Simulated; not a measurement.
Start of a relaxation of a buckled silicene ribbon with bare zigzag edges, 16 atoms a period:

```xyz
16
Lattice="36.0000 0.0000 0.0000 0.0000 11.5000 0.0000 0.0000 0.0000 3.8600" Properties=species:S:1:pos:R:3 pbc="T T T"
Si     6.8571     5.9750     0.0000
Si     5.7428     5.5250     1.9300
Si    10.2000     5.9750     1.9300
Si     9.0857     5.5250     0.0000
Si    13.5428     5.9750     0.0000
Si    12.4286     5.5250     1.9300
Si    16.8857     5.9750     1.9300
Si    15.7714     5.5250     0.0000
Si    20.2286     5.9750     0.0000
Si    19.1143     5.5250     1.9300
Si    23.5714     5.9750     1.9300
Si    22.4571     5.5250     0.0000
Si    26.9143     5.9750     0.0000
Si    25.8000     5.5250     1.9300
Si    30.2571     5.9750     1.9300
Si    29.1429     5.5250     0.0000
```

All values below come from PBE (plane waves to 420 eV, PAW). Mesh 1×1×16. No spin polarisation, so any magnetism of the bare edges is left out. Periodic along z alone, with about 11 Å of vacuum beside it. A hypothetical model. Fermi–Dirac width 0.05 eV. Atoms and the period are free.

Problem. What does it relax into, and how much energy is released?

Solution. The free energy falls by 0.062 eV a period.

```xyz
16
Lattice="36.0000 0.0000 0.0000 0.0000 11.5000 0.0000 0.0000 0.0000 3.8534" Properties=species:S:1:pos:R:3 pbc="T T T"
Si     6.7484     6.0395     0.0000
Si     5.6642     5.3559     1.9267
Si    10.1766     5.9830     1.9267
Si     9.0038     5.7119     0.0000
Si    13.5355     5.9516     0.0000
Si    12.4034     5.5343     1.9267
Si    16.8820     5.9658     1.9267
Si    15.7651     5.4898     0.0000
Si    20.2349     6.0102     0.0000
Si    19.1180     5.5342     1.9267
Si    23.5966     5.9657     1.9267
Si    22.4645     5.5484     0.0000
Si    26.9962     5.7881     0.0000
Si    25.8234     5.5170     1.9267
Si    30.3358     6.1441     1.9267
Si    29.2516     5.4605     0.0000
```
